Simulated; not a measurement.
Zn4TeS3 (model structure, P-4m2, No. 115, 8 atoms in the cell)

Level of theory: LDA (PAW).

Settings: plane-wave cutoff 520 eV, 8×8×4 k mesh (along the axes of the cell as run), Fermi–Dirac smearing 0.01 eV, scalar-relativistic PAW data made under PBE.

Cell (relaxed at this level):

Zn₄S₃Te is taken in the tetragonal space group P-4m2 (No. 115), Pearson symbol tP8. Lattice parameters: a = b = 3.883 Å, c = 10.869 Å, α = β = γ = 90.00°. Zn1 on 2g sees 2 S at 2.319 Å and 2 Te at 2.540 Å (tetrahedral). S1 on 2e sees 4 Zn at 2.318 Å (tetrahedral). Zn2 on 2g is coordinated by 4 S at 2.316–2.318 Å (tetrahedral). S2 on 1b sees 4 Zn at 2.316 Å (tetrahedral). Te on 1c sees 4 Zn at 2.540 Å (tetrahedral). (Neighbours: up to the widest gap in distance over summed covalent radii, below 1.35, at either atom; cation-cation and far metal-metal contacts left out.)

```
Item                                Value
------------  ---------------------------
band gap      1.10 eV (on the SCF k mesh)
bulk modulus                     76.5 GPa
```

Note: the bulk modulus is −V dP/dV from two relaxed cells at ±2 % in volume; the relaxation could raise the start's symmetry but not lower it, so the cell can be a saddle point.

Spin–orbit coupling is not included.

The computed numbers hold no vibrational or temperature effects.

The result took around 6 core-minutes (rough).

A model structure was made by putting elements into a prototype or built by hand; it is no filed structure, need not be a known phase, and can be a saddle point held by its symmetry.
